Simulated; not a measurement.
For HfSi (model structure, started from the CsCl type, Pm-3m, No. 221, 2 atoms in the cell), LDA (PAW) gives:

| Item | Value |
|---|---|
| equilibrium lattice constant a | 3.222 Å |
| cohesive energy | 6.74 eV/atom |

Problem. What does r²SCAN+rVV10 (PAW) give for the same quantities?

Solution. 
- lattice constant a: 3.263 Å (rises by 1.3 %)
- cohesive energy: 5.97 eV/atom (falls by 0.77 eV/atom)

Changes are worked out from the printed values.

Unless a cell is named, each level is at its own relaxed cell (LDA 16.73, r²SCAN+rVV10 17.37 Å³/atom).

Levels without +SOC leave out spin–orbit coupling, which shifts energies and cells of such heavy elements.

The program's density-functional and Hartree–Fock values are scalar-relativistic unless marked +SOC, with PAW data made under PBE.

A model structure was made by putting elements into a prototype or built by hand; it is no filed structure, need not be a known phase, and can be a saddle point held by its symmetry.
